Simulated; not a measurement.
The starting structures come from a database of crystals and need not be the phases stable at ambient conditions.

 Where the default PAW files enter, the runs use the earlier of the program's two default sets.

Data:

```
Cd2SSe
1.0
    4.29765     0.00000     0.00000
    0.00000     7.00787     0.00000
    2.14883     0.00000     3.72187
Cd Se S
2 1 1
Direct
  0.00000   0.50977   0.00000
  0.33333   0.99036   0.33333
  0.33333   0.37425   0.33333
  0.00000   0.87762   0.00000
```

Space group of this cell: P3m1. The cell is taken as given; by r2SCAN its mean pressure is -1.7 GPa.

The current runs along the normal of the first two printed vectors, which is the (100) plane in the usual hexagonal setting, with the long axis (here the second vector) as c. All runs by the program, plane waves and PAW, without spin-orbit coupling; the base is r2SCAN.

| run | mean pressure (GPa) | gap (eV) | mid-gap κ (1/Å) |
|---|---|---|---|
| base | -1.7 | 1.14 | 0.095 |
| all lengths scaled by 0.98 | 1.6 | (withheld) | 0.103 |
| all lengths scaled by 1.02 | -4.2 | 1.00 | 0.086 |
| lda in place of r2scan | -4.8 | 0.41 | 0.038 |
| lengths across the current scaled by 0.98, ions clamped | 0.4 | 1.22 | 0.103 |
| lengths across the current scaled by 1.02, ions clamped | -3.4 | 1.00 | (withheld) |
| lengths along the current scaled by 0.97, ions clamped | -0.1 | 1.14 | 0.096 |
| lengths along the current scaled by 1.03, ions clamped | -3.0 | 1.05 | 0.093 |
| pbesol in place of r2scan | -2.9 | (withheld) | (withheld) |

Q: What belongs in the gaps?

A: 
- all lengths scaled by 0.98, gap (eV): 1.29
- lengths across the current scaled by 1.02, ions clamped, mid-gap κ (1/Å): 0.087
- pbesol in place of r2scan, gap (eV): 0.56
- pbesol in place of r2scan, mid-gap κ (1/Å): 0.051
